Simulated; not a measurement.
# CaS: energy against volume

CaS (rock salt, Fm-3m, 23.296 Å³/atom at rest, cube axes along x, y and z) under an equal strain ε along all three axes. PBE in a plane-wave DFT program (PAW, default set), 420 eV, 10×10×10 Γ-centred mesh, Fermi-Dirac smearing 0.05 eV; ions are relaxed within the symmetry of each cell.

Here V stands for volume and E for E less E0.

```csv
volume (Å³/atom),E less E0 (meV/atom),pressure (GPa)
21.262,?,?
21.926,15.81,3.90
22.263,8.74,2.83
22.604,3.81,1.82
22.948,0.93,0.88
23.296,0.00,-0.01
23.647,0.94,-0.83
24.002,3.65,-1.61
24.360,8.06,-2.33
24.722,14.08,-3.00
```

### Question
Fit E against V with the third-order Birch-Murnaghan form, a cubic in V^(-2/3), and predict the withheld value at V = 21.262.

### Answer
With u = V^(-2/3) - 0.1227, the rows have u = 0.0049518, 0.0036604, 0.0023863, 0.0011331, -0.0001032, -0.0013194, -0.0025192, -0.0036996, -0.0048641. Least squares gives E = 0.007 + 111.5·u + 619858·u² + 426943·u³. Residuals (row less fit): 0.000, -0.001, 0.001, 0.000, -0.002, 0.002, -0.003, 0.003, -0.001; standard error 0.003 (degrees of freedom: 5). Its minimum lies at u = -0.0000899, so V0 = (0.1226101)^(-3/2) = 23.29. There d²E/du² = 1239000 and d³E/du³ = 2562000, so B0 = (4/9) × 23.29^(-7/3) × 1239000 × 0.160218 = 57.0 GPa (the last factor turns the table's units into GPa). At the withheld row, u = 0.0075959, so E = 0.007 + 111.5 × 0.0075959 + 619858 × 0.0075959² + 426943 × 0.0075959³ = 36.805 meV/atom. The calculation gives 36.78 meV/atom, 0.025 meV/atom below the prediction (0.1 % of the range of E in the table). The row lies outside the fitted rows, so this is an extrapolation. The fitted rows scatter only by rounding.

Other structures, which can take over under pressure, weren't tried. Rows are the converged runs of the series near zero and its far end; series whose fitted rows scatter by over a few per cent of the range, as at a crossing or softening among them, aren't shown in this form.
